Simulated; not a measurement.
# Sn on a Ni site (surface) in a 3x3 cell of the 1x1 (111) surface of fcc Ni, ferromagnetic

These are PBE (plane waves to 420 eV, PAW) values and carry that method's errors.

Set-up: 36 atoms, 6.0 Å thick at the start (thin: gaps and levels are the slab's own); mesh 5x5x1; 0.1 eV smearing; dipole correction on; 9 atoms held, the rest relaxed; held to the start's symmetry, so lower structures may exist; spin-polarised, no spin-orbit, no U.

```yaml
formation energy against fcc Ni, ferromagnetic, beta tin: -1.59 eV
work_function_of_the_top_face: 4.83 eV
change_of_the_work_function: -0.25 eV
change_of_the_step_from_the_bottom_to_the_top_vacuum_level_against_the_clean_slab: -0.24 eV
energy_released_by_relaxation: 0.83 eV
magnetic_moment_of_the_cell: 22.03 μB
outward_move_of_the_Sn_atom_from_the_Ni_site: 0.61 Å
```
